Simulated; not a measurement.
Seebeck coefficient (μV/K, mean over directions) of p-type ScF$_{3}$ (Pm-3m) against carrier density, PBEsol, rigid bands run with an electronic-structure code. Computed gap 6.26 eV; densities at which minority carriers matter at this gap, or further valleys turn the trend, are left out. Conductivity mass 4.0 mₑ (harmonic mean over directions), N_v = 1.8e21 cm⁻³ at 300 K.

| hole density | 300 K | 500 K |
|---|---|---|
| 1e16 cm⁻³ | 1219 | 1262 |
| 1e17 cm⁻³ | 1020 | 1063 |
| 1e18 cm⁻³ | 822 | 865 |
| 3e18 cm⁻³ | … | 770 |
| 1e19 cm⁻³ | 623 | 667 |
| 3e19 cm⁻³ | 529 | 572 |
| 1e20 cm⁻³ | 425 | … |
| 3e20 cm⁻³ | 330 | … |
| 1e21 cm⁻³ | 227 | 270 |

**Question.** Fill in the missing entries.

**Answer.** 
- 3e18 cm⁻³, 300 K: 727
- 1e20 cm⁻³, 500 K: 468
- 3e20 cm⁻³, 500 K: 374

Rigid bands with a gap fixed in temperature, one relaxation time for all states, no polarons or phonon drag, and whether or not such doping can be reached. Spin-orbit coupling is left out; where it splits the top of the valence band, N_v and the p-type Seebeck coefficient come out somewhat high without it.

Formula and space group known from diffraction (Crystallography Open Database), not checked to be the room-temperature form: ScF3 (Pm-3m).
